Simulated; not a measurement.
Take PbF2 in the fluorite structure (space group Fm-3m, No. 225; a = 6.001 Å) as the base.

Structures relaxed with DFT with PBE, PAW potentials and a 420 eV plane-wave cutoff, no spin-orbit coupling.

Base:

Simulated powder pattern, Cu Kα, λ = 1.54184 Å (kinematic, ideal powder, no thermal factors, no anomalous dispersion; the 8 strongest lines at most, above 2 %, up to 2θ = 90°):

```csv
2θ (°),I/Imax (%),hkl
25.71,100,(111)
29.78,33,(200)
42.61,57,(220)
50.44,50,(311)
68.11,21,(331)
70.13,14,(420)
78.01,19,(422)
83.76,16,(511)
```

It is then changed as follows: an isotropic linear strain of +3.00 %; the atoms relax in the strained cell.

Question: Where do the lines fall after the change?

Answer: 
Simulated powder pattern, Cu Kα, λ = 1.54184 Å (kinematic, ideal powder, no thermal factors, no anomalous dispersion; the 8 strongest lines at most, above 2 %, up to 2θ = 90°):

```csv
2θ (°),I/Imax (%),hkl
24.95,100,(111)
28.89,33,(200)
41.32,58,(220)
48.87,51,(311)
65.87,21,(331)
67.81,14,(420)
75.33,19,(422)
80.80,17,(333)
```

The indices refer to the base's conventional cell; one index is shown for lines that coincide.

Stability against distortions was not tested.
